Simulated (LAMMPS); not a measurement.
One set-up with several potentials: a periodic row of edge dislocations in Al (fcc), 138 to 141 Å apart (by the potential's lattice constant) on the (111) plane, under a shear stress of 100 MPa at 300 K.

Interatomic potentials used:
- EAM-type AlCu.adp: classical MD, pair style adp, file AlCu.adp (LAMMPS); Apostol and Mishin, Phys Rev B 83, 054116 (2011)
- EAM-type AlCu.eam.alloy: classical MD, pair style eam/alloy, file AlCu.eam.alloy (LAMMPS); Cai and Ye, Phys Rev B, 54, 8398-8410 (1996)
- EAM-type AlFe_mm.eam.fs: classical MD, pair style eam/fs, file AlFe_mm.eam.fs (LAMMPS); Mendelev, Srolovitz, Ackland and Han, J Mater Res 20, 208-218 (2005)
- EAM-type Al_jnp.eam: classical MD, pair style eam, file Al_jnp.eam (LAMMPS); Jacobsen, Norskov and Puska, Phys Rev B, 35, 7423 (1987)
- EAM-type Al_mm.eam.fs: classical MD, pair style eam/fs, file Al_mm.eam.fs (LAMMPS)
- EAM-type Al_zhou.eam.alloy: classical MD, pair style eam/alloy, file Al_zhou.eam.alloy (LAMMPS); Zhou et al, Acta Mater, 49, 4005 (2001)
- EAM-type NiAlH_jea.eam.alloy: classical MD, pair style eam/alloy, file NiAlH_jea.eam.alloy (LAMMPS); Moody and Baskes, Modell Sim Mater Sci Eng, 3, 289-307 (1995)

```
potential                             speed          drag
----------------------------  -------------  ------------
EAM-type AlCu.adp             1828 ± 10 m/s   1.6e-5 Pa s
EAM-type AlCu.eam.alloy        1679 ± 2 m/s   1.7e-5 Pa s
EAM-type AlFe_mm.eam.fs        1589 ± 6 m/s   1.8e-5 Pa s
EAM-type Al_jnp.eam            1912 ± 3 m/s   1.5e-5 Pa s
EAM-type Al_mm.eam.fs         1290 ± 16 m/s   2.2e-5 Pa s
EAM-type Al_zhou.eam.alloy     1786 ± 5 m/s   1.6e-5 Pa s
EAM-type NiAlH_jea.eam.alloy    223 ± 8 m/s  0.00013 Pa s
```

Caution (rows EAM-type AlCu.adp; EAM-type AlCu.eam.alloy; EAM-type AlFe_mm.eam.fs; EAM-type Al_jnp.eam; EAM-type Al_mm.eam.fs; EAM-type Al_zhou.eam.alloy): at such speeds drag grows with speed, so τ b / v is not the low-speed coefficient.

Caution: the potential EAM-type AlFe_mm.eam.fs is made for dilute Fe in Al.

Caution: the potential EAM-type NiAlH_jea.eam.alloy is made for Ni, Ni3Al and hydrogen in them.

The ± values are statistical; the model's systematic error is not in them. With EAM-type Al_mm.eam.fs the dislocation still gains speed late in the 100 ps run, by more than its ±, so its row is an average and not a steady speed.
